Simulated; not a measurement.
**Response to strain in Hf**

Start from Hf in the hcp (Mg type) structure (space group P6_3/mmc, No. 194; a = 3.204 Å, c = 5.073 Å; relaxed with 0.1 eV smearing). Axes: x lies along a and z along c of the hexagonal cell.

Strains are applied to the cell and any free atomic positions relax; under biaxial strain the out-of-plane vector relaxes too.

Calculations: PBE, spin-orbit coupling left out.

Notes on the quantities. pressure: mean of the normal stresses, compression positive.

```csv
change,pressure,shortest interatomic distance
base,0.0 GPa,3.139 Å
"biaxial strain −4.54 %, plane normal [001], relaxed out of plane",6.7 GPa,3.059 Å
"biaxial strain −3.36 %, plane normal [001], relaxed out of plane",4.9 GPa,3.096 Å
"biaxial strain −0.65 %, plane normal [001], relaxed out of plane",0.9 GPa,3.141 Å
"biaxial strain −0.48 %, plane normal [001], relaxed out of plane",0.7 GPa,3.141 Å
"biaxial strain +3.34 %, plane normal [001], relaxed out of plane",-4.0 GPa,3.131 Å
isotropic strain −0.90 %,?,3.111 Å
isotropic strain +2.29 %,-6.4 GPa,3.211 Å
uniaxial strain ε_xx = −1.40 %,1.5 GPa,3.127 Å
uniaxial strain ε_zz = +2.00 %,-2.1 GPa,3.180 Å
```

Question: Some entries are withheld; estimate them.

Answer: 
- isotropic strain −0.90 %, pressure: 3.0 GPa

Stability against distortions was not tested. All final runs are without spin polarisation.
